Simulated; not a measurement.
**Report: zincblende InP (F-43m), biaxial stress in the (111) plane**

Cell and atoms are relaxed with PBEsol to each stress (compression positive); bands and masses by PBE with spin-orbit coupling, rigid bands (plane waves, PAW). Strains are changes of length against the unloaded cell.

```cif
data_In4P4
_chemical_formula_sum 'In4 P4'
_space_group_name_H-M_alt 'F-43m'
_space_group_IT_number 216
_space_group_name_Hall 'F -4 2 3'
_cell_length_a 5.87798
_cell_length_b 5.87798
_cell_length_c 5.87798
_cell_angle_alpha 90.000
_cell_angle_beta 90.000
_cell_angle_gamma 90.000
loop_
_atom_site_label
_atom_site_type_symbol
_atom_site_symmetry_multiplicity
_atom_site_Wyckoff_symbol
_atom_site_fract_x
_atom_site_fract_y
_atom_site_fract_z
_atom_site_occupancy
In1 In 4 a 0.00000 0.00000 0.00000 1
P1 P 4 d 0.75000 0.75000 0.75000 1
```
(The calculation used a cell of 2 atoms; values per cell refer to that cell.)

```csv
stress (GPa),strain [111] (%),strain [1−10] (%),gap (eV),mean mₑ*
-4.00,-1.86,3.21,0.253,-
-2.00,-0.89,1.51,0.448,0.056
-1.00,-0.44,0.74,0.550,0.060
0,0,0,0.641,0.064
1.00,0.43,-0.70,0.666,0.068
2.00,0.86,-1.37,0.678,0.071
3.00,1.28,-2.03,0.681,0.074
```

[111] is the normal of the loaded plane; [11−2] strains as [1−10]. Masses are conductivity masses at 300 K in electron masses, harmonic means over x, y and z.

Question: From the two loads next to zero, find the biaxial modulus and the ratio of out-of-plane to in-plane strain.

Answer: Between -1.00 and 1.00 GPa the strain along [1−10] changes by -1.44 % and that along [111] by 0.87 %. The modulus is 2.00/0.0144 = 139 GPa and the ratio of the strains 0.60 (PBEsol, atoms relaxed).

Question: Is the response still linear at the largest tension?

Answer: The modulus predicts 2.88 % at -4.00 GPa; the table has 3.21 %, so the crystal is softer there.

Question: How fast does the gap move on average between zero load and -1.00 GPa, and between zero load and 3.00 GPa?

Answer: Under tension, (0.550 − 0.641) eV over -1.00 GPa = 91 meV/GPa, or about -12 eV per unit strain; under compression, (0.681 − 0.641) eV over 3.00 GPa = 13 meV/GPa, or about -2.0 eV per unit strain. The second is an average over a curve that flattens with load, not the slope at zero. The two averages part by 78 meV/GPa; gaps are resolved to about 0.01 eV, which allows 13 meV/GPa, so they differ.

Masses are those of dilute carriers in rigid bands with one relaxation time, without polarons. Third decimals of gaps are kept for the arithmetic. Every relaxation keeps the zincblende phase (space group R3m under this load), so a transition, a distortion that breaks the symmetry or fracture can't show.
